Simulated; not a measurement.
```xyz
2
Lattice="0.0000 2.6506 2.7114 2.6506 0.0000 2.7114 2.6506 2.6506 0.0000" Properties=species:S:1:pos:R:3 pbc="T T T"
Zn     0.0000     0.0000     0.0000
S      1.3253     1.3253     1.3557
```

Computed with PBE with spin-orbit coupling, rigid bands (plane waves, PAW). Condition of this run: biaxial stress in (001) of 1 GPa (compression positive) (the target of the relaxation). Geometry: cell and atoms relaxed with PBEsol, then loaded as said.

Question: What conductivity effective mass do dilute holes have at 300 K?

Answer: 0.73 (x), 0.73 (y), 0.85 (z) mₑ.

Question: Predict the electron conductivity mass (n e² τ/σ) at 300 K, by direction if it differs.

Answer: 0.190 mₑ.

Question: And the band gap?

Answer: 2.21 eV at this level; semilocal functionals usually fall short of the measured gap.

Rigid bands, one relaxation time for all states, no polarons. Geometry: cell and atoms relaxed with PBEsol.
